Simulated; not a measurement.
Start from HgS in the zinc blende structure (space group F-43m, No. 216; a = 5.8759 Å). Axes: x, y, z lie along the cube axes.

All numbers come from PBEsol (PAW, without spin-orbit coupling).

Before the change:

```
Property    Value
--------  -------
Pressure  0.0 GPa
```

Modification: tensor shear ε_xy = +0.86 % (engineering shear γ = 0.0172), atoms relaxed at fixed cell.

Problem. What happens to the energy relative to the base?

Solution. The energy rises by 0.6 meV/atom.

Problem. Estimate the effect on the valley order.

Solution. The valley order (the lowest conduction-band minima on the path, energy above the VBM, named in the base's zone) amounts to Γ 0.02 eV; L along [1-11] 1.43 eV. In PBEsol the base has no gap: its band edges touch at Γ, and the shear splits them slightly. The value at Γ is this splitting, not the gap of an ordinary semiconductor.

Problem. What happens to the pressure?

Solution. The pressure (mean of the normal stresses, compression positive) stays 0.0 GPa.

Spin-orbit coupling, missing from the scalar runs, can matter with Hg. The cells carry an imposed strain or load. Whether these cells are dynamically stable was not tested. The final runs are not spin-polarised.
